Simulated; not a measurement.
Consider Mg$_{2}$Ge in the anti-fluorite structure (space group Fm-3m, No. 225; a = 6.421 Å). Axes: x, y, z lie along the cube axes.

Computed with PBE (PAW, no spin-orbit coupling).

Before the change:

| Quantity | Value |
|---|---|
| Band gap | 0.17 eV |

Now apply this change: uniaxial strain ε_zz = −2.00 %, all other strain components held at zero, atoms relaxed at fixed cell.

Question: Predict the new band gap and energy relative to the base.

Answer: The band gap goes from 0.17 eV to zero; the energy increases by 3.0 meV/atom.

No phonon test of stability was made. All final runs are without spin polarisation. Gaps under 0.05 eV, about the width of the smearing, are given as zero. A zero or small gap of Mg2Ge can be the functional's error rather than a property of the material.
